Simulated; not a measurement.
**A self-consistent single point of GeTe (P1, 2 atoms in the cell) with the unnamed code**

Level of theory: HSE06, default PAW files made with PBE (plane waves; the unnamed code).

This input was run:

Unnamed-code input:
```yaml
# GeTe
crystal:
  lattice:
    - [2.094495, 1.209257, 3.679027]
    - [-2.094495, 1.209257, 3.679027]
    - [0.000000, -2.418515, 3.679027]
  atoms:
    - { symbol: Ge, position: [0.984722, 1.000290, 0.996425] }
    - { symbol: Te, position: [0.536285, 0.520717, 0.524582] }
basis:
  ecutwfc: 420.0 eV
kpoints:
  mp_grid: { grid: [5, 5, 5] }
hamiltonian:
  xc: hse06
  pseudopotentials: { kind: paw }
scf:
  occupations: { method: fixed }
output:
  forces: true
  eigenvalues: true
  stress: true
```

Output, abridged:

```
WARN output.stress: scf.convergence.dr2_threshold = 1e-7 eV (the SCF's general default) is looser than the 2e-10 eV advised for a printed stress (1e-10 eV for …
WARN output.stress: scf.exx.energy_threshold = 1e-6 eV is looser than the 2e-8 eV advised for a stress under a hybrid functional (1e-8 eV for each atom of the …
WARN dft: RAYON_NUM_THREADS=1 ignored (pool sized by the plan → 1); use --threads N
Pseudopotentials: kind: paw
Pseudopotential: Ge, paw, valence charge 14
Pseudopotential: Te, paw, valence charge 16
davidson cushion auto → on  (no smearing: the cushion is to keep the highest requested band from converging to the state above it …
Crystal: 2 atoms, lattice volume = 55.909 Å³
Basis set: ecut = 420 eV, 1087 PW (Γ), exchange–correlation on 60×60×60 points (8 copies of the dense FFT grid, shifted against one another)
Bands: 19, of which v1, the nominal top of the filled ones, is band 15 counted from 1 (14 counted from 0)
Symmetry: 1 space group operations
Space group: P1 (ITA 1), of the structure as read, at distance tolerance 3.8e-5 Å
k-points: 63 of 125 (time reversal used)
PAW frozen core: Ge, regenerated for the run's functional, and the local potential with it
PAW frozen core: Te, regenerated for the run's functional, and the local potential with it
Initial density: superposition of atomic densities (neutral atoms: chi_scale 0, normalization atom), corrected by the library's trained network
Initial wavefunctions: pseudopotential atomic-orbital guess
Eigensolver: davidson
Functional: x = pbe(κ = 0.804, μ = 0.2195149727645171), c = pbe(β = 0.06672455060314922), warm-up for x = pbe(κ = 0.804, μ = 0.2195149727645171) + 0.25 (exact − pbe) at short range (hse, ω = 0.20786987370883472 Å⁻¹), c = pbe(β = [...]
   [... inner SCF lines left out ...]
SCF 1 stopped early in 3 iterations: F = -11275.141281 eV  dr2 = 3.06e-5
Functional: x = pbe(κ = 0.804, μ = 0.2195149727645171) + 0.25 (exact − pbe) at short range (hse, ω = 0.20786987370883472 Å⁻¹), c = pbe(β = 0.06672455060314922); HSE06 as pw.x's `hse` composes it (authors' and Libxc's form: `xc: wpbeh`)
Exchange kernel: α = 0.2500, screened, ω = 0.2079 Å⁻¹, Wigner–Seitz truncation, v(0) = 1045.5748 eV·Å³, q-mesh 5×5×5, nearest image of the exchange supercell L = 20.94 Å, pair-density grid 18×18×18, without the augmentation charges, whose exchange [...]
SCF 2 stopped early in 6 iterations: F = -11280.308423 eV  dr2 = 2.79e-6
hybrid outer 1: dexx = +7.667e-3 eV, tail = 8.27e-5 eV
Exchange kernel: α = 0.2500, screened, ω = 0.2079 Å⁻¹, Wigner–Seitz truncation, v(0) = 1045.5748 eV·Å³, q-mesh 5×5×5, nearest image of the exchange supercell L = 20.94 Å, pair-density grid 18×18×18, without the augmentation charges, whose exchange [...]
SCF 3 converged in 6 iterations: F = -11280.308443 eV  dr2 = 2.87e-10
hybrid outer 2: dexx = +9.147e-7 eV, tail = 2.34e-8 eV, Δε = 3.17e-3 eV (about 9.37e-5 eV left of the loop's levels), ΔF = 1.21e-2 eV/Å (tail 1.67e-3)
Exchange kernel: α = 0.2500, screened, ω = 0.2079 Å⁻¹, Wigner–Seitz truncation, v(0) = 1045.5748 eV·Å³, q-mesh 5×5×5, nearest image of the exchange supercell L = 20.94 Å, pair-density grid 18×18×18, without the augmentation charges, whose exchange [...]
SCF 4 converged in 2 iterations: F = -11280.308443 eV  dr2 = 1.03e-10
hybrid outer 3: dexx = +3.251e-10 eV, tail = 2.45e-10 eV, Δε = 7.35e-5 eV (about 1.38e-5 eV left of the loop's levels), ΔF = 1.38e-4 eV/Å (tail 1.72e-4)
hybrid SCF converged: 3 outer / 14 inner (+3 warm-up), last move |dexx| = 3.25e-10 eV, tail = 2.45e-10 eV
Stability not checked (fock_operator)
Free energy (F): -11280.308443 eV
Frozen-core exchange: fock
Harris-Foulkes:  -11280.308443 eV  (|F-HF|=7.28e-12)
Internal energy: -11280.308443 eV  (E = F + TS)
E sigma→0 (E₀):  -11280.308443 eV
Fermi energy:    8.629907 eV
--- Per-component energies (eV) ---
  E_band       = -477.865548
  E_kinetic    = 287.888252
  E_local      = -3596.802954  (includes V_loc(G=0)·N_el)
  E_nonlocal   = 102.651497
  E_hartree    = 1826.804238
  E_xc         = -160.692105
  E_vxc        = -135.152886  (∫ρ·V_xc dr)
  E_exx        = -99.190016  (= α·E_x^exact, valence–valence)
  E_paw        = -6621.644356  (= ΣΔE_a)
  E_vpaw       = -591.677917  (= ΣTr[D̂ρ^β])
  E_aug_tail   = 0.000101  (compensation charges beyond the density's cutoff)
  E_ewald      = -3018.777019
  E_core_change = -0.546083  (= ΣΔE_core)
  E_smearing   = -0.000000  (= −TS)
  E_closure    = -0.000000  (closes the sum)
  Σ components = -11280.308443   (vs F -11280.308443, Δ=0.00e0)
--- Forces (eV/Å), atoms counted from 1 ---
  atom   1  Ge     0.09204961     0.01835113    -0.17318436
  atom   2  Te    -0.09204879    -0.01835150     0.17319995
  max |Σ_I F_I| component: 1.56e-5 eV/Å
--- Stress (GPa, compression-positive) ---
       -0.495738      -0.070556       0.628148
       -0.070556      -0.533891       0.164062
        0.628148       0.164062      -1.057660
  P = ⅓ Tr σ = -0.6958 GPa (-6.958 kbar)
  The stress holds the Pulay correction. Without it, at fixed plane waves, as pw.x and ABINIT print it: P = -0.7289 GPa
--- Band table (eV; the first three rows and the last of 63) ---
  k-point 0: bands = ["-30.8674", "-30.8646", "-30.8514", "-30.8451", "-30.8387", "-19.5532", "-19.5464", "-19.5375", "-19.5354", "-19.5282", "-5.8079", "3.3143", "6.4554", "6.6671", "6.8700", "11.7339", "12.2761", "12.6217", "15.0775"]
  k-point 1: bands = ["-30.8672", "-30.8640", "-30.8513", "-30.8452", "-30.8382", "-19.5536", "-19.5466", "-19.5379", "-19.5351", "-19.5277", "-5.3610", "1.6798", "6.3634", "6.6517", "7.4967", "10.9993", "11.4336", "11.6223", "14.6679"]
  k-point 2: bands = ["-30.8669", "-30.8629", "-30.8511", "-30.8453", "-30.8374", "-19.5543", "-19.5469", "-19.5385", "-19.5347", "-19.5269", "-4.2246", "-0.7273", "6.4092", "6.5047", "8.2162", "9.6655", "9.9706", "10.3539", "16.5771"]
  k-point 62: bands = ["-30.8661", "-30.8645", "-30.8506", "-30.8448", "-30.8371", "-19.5562", "-19.5451", "-19.5378", "-19.5349", "-19.5270", "-3.8651", "-0.7565", "4.2865", "5.9828", "7.1854", "10.8141", "11.0333", "12.9329", "15.9918"]
```

The run converged, with 17 iterations in all over 4 SCF loops.

The starting cell comes from a database of computed structures (which also holds hypothetical and non-ambient phases and stackings), without a prior relaxation at this level. Its atoms were displaced at random from the sites of space group no. 160. Spin-orbit coupling is off. The unnamed code's pressure includes its estimate of the finite-basis (Pulay) stress. A gap read from the levels on this 5×5×5 mesh is not converged in the mesh: another mesh or the band path of this cell gives a smaller one.

Cost on one core of a shared machine: roughly 4 min.
